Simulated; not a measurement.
A run of As (3 GPa uniaxial tension along z) with the program, r2SCAN+rVV10, PAW, cutoff 500 eV, no spin-orbit coupling.

Input:
```yaml
crystal:
  lattice:
    - [1.8805262477, 1.0857223353, 3.577842305]
    - [-1.8805262477, 1.0857223353, 3.577842305]
    - [0, -2.1714446707, 3.577842305]
  atoms:
    - { symbol: As, position: [0.2259984979, 0.2259984979, 0.2259984979] }
    - { symbol: As, position: [0.7740015021, 0.7740015021, 0.7740015021] }
basis: { ecutwfc: 500, ecutrho_ratio: 4, xc_grid: 4, fft_grid_basis: typed }
kpoints: { mp_grid: { grid: [15, 15, 15] } }
hamiltonian:
  xc: r2scan
  dispersion: rvv10
  pseudopotentials: { kind: paw }
scf: { occupations: { method: fermi_dirac, width: 0.05 } }
relax: { f_tol: 0.005, max_steps: 50, cell: { stress_tol: 0.01, sigma_target: [0, 0, -3, 0, 0, 0] } }
output: { forces: true, stress: true }
checkpoint: { write: state.ck, write_every: 1000 }
```

Last progress lines:
```
SCF iter   1: F=—  HF=-9726.474276 eV  |F-HF|=—  |Δ(HF+E_count)|=         —  Δρ=6.13e-4  dr2=2.00e-4  dr2_τ=5.62e-4  ethr=6.45e-7  ⟨swp⟩=2.5  Hψ=43467  notcnv=0
SCF iter   2: F=—  HF=-9726.478628 eV  |F-HF|=—  |Δ(HF+E_count)|=   4.35e-3  Δρ=3.85e-4  dr2=9.44e-5  dr2_τ=2.08e-6  ethr=6.45e-7  ⟨swp⟩=3.2  Hψ=14341  notcnv=0
SCF iter   3: F=—  HF=-9726.478726 eV  |F-HF|=—  |Δ(HF+E_count)|=   9.80e-5  Δρ=7.54e-5  dr2=1.06e-5  dr2_τ=1.43e-7  ethr=3.15e-7  ⟨swp⟩=2.2  Hψ=9702  notcnv=0
SCF iter   4: F=—  HF=-9726.478747 eV  |F-HF|=—  |Δ(HF+E_count)|=   2.02e-5  Δρ=2.77e-5  dr2=1.32e-6  dr2_τ=1.21e-8  ethr=3.54e-8  ⟨swp⟩=2.0  Hψ=9109  notcnv=0
SCF iter   5: F=-9726.478749 eV  HF=-9726.478749 eV  |F-HF|=5.89e-8  |Δ(HF+E_count)|=   2.39e-6  Δρ=4.67e-6  dr2=2.19e-8  dr2_τ=6.12e-10  ethr=6.67e-10  ⟨swp⟩=3.4  Hψ=27766  notcnv=0
SCF iter   1: F=—  HF=-9726.468302 eV  |F-HF|=—  |Δ(HF+E_count)|=         —  Δρ=1.13e-3  dr2=1.28e-3  dr2_τ=1.68e-3  ethr=4.27e-6  ⟨swp⟩=2.0  Hψ=42712  notcnv=0
SCF iter   2: F=—  HF=-9726.477146 eV  |F-HF|=—  |Δ(HF+E_count)|=   8.84e-3  Δρ=6.12e-4  dr2=2.53e-4  dr2_τ=4.63e-6  ethr=4.27e-6  ⟨swp⟩=3.4  Hψ=11424  notcnv=0
SCF iter   3: F=—  HF=-9726.477330 eV  |F-HF|=—  |Δ(HF+E_count)|=   1.85e-4  Δρ=1.26e-4  dr2=1.46e-5  dr2_τ=2.30e-7  ethr=8.45e-7  ⟨swp⟩=2.1  Hψ=9902  notcnv=0
SCF iter   4: F=—  HF=-9726.477352 eV  |F-HF|=—  |Δ(HF+E_count)|=   2.14e-5  Δρ=1.97e-5  dr2=6.12e-7  dr2_τ=8.84e-9  ethr=4.87e-8  ⟨swp⟩=2.7  Hψ=11465  notcnv=0
SCF iter   5: F=—  HF=-9726.477367 eV  |F-HF|=—  |Δ(HF+E_count)|=   1.56e-5  Δρ=5.21e-6  dr2=4.19e-8  dr2_τ=8.52e-10  ethr=2.04e-9  ⟨swp⟩=2.0  Hψ=11712  notcnv=0
SCF iter   6: F=—  HF=-9726.477367 eV  |F-HF|=—  |Δ(HF+E_count)|=   7.90e-8  Δρ=2.41e-6  dr2=6.41e-9  dr2_τ=1.30e-10  ethr=1.40e-10  ⟨swp⟩=2.0  Hψ=11696  notcnv=0
SCF iter   7: F=—  HF=-9726.477367 eV  |F-HF|=—  |Δ(HF+E_count)|=   3.65e-8  Δρ=4.11e-7  dr2=3.66e-10  dr2_τ=1.08e-11  ethr=2.14e-11  ⟨swp⟩=3.0  Hψ=12089  notcnv=0
SCF iter   8: F=—  HF=-9726.477367 eV  |F-HF|=—  |Δ(HF+E_count)|=   1.22e-9  Δρ=1.09e-7  dr2=1.57e-11  dr2_τ=2.45e-13  ethr=1.22e-12  ⟨swp⟩=3.0  Hψ=12449  notcnv=0
SCF iter   9: F=-9726.477367 eV  HF=-9726.477367 eV  |F-HF|=1.82e-12  |Δ(HF+E_count)|=  5.82e-11  Δρ=1.35e-8  dr2=2.77e-13  dr2_τ=8.93e-15  ethr=1.00e-12  ⟨swp⟩=4.0  Hψ=31628  notcnv=0
```

Problem. How did this run end?

Solution. The run did not converge; its last values are not results. The program's message: variable-cell relaxation did not converge after 50 `relax_step` rows, as none of its last 3 fresh-basis SCF(s) at a relaxed cell met both thresholds with a finite energy. […] After 50 relaxation steps the largest force component was 0.140 eV/Å. No energy, gap or geometry from it is taken as a result.
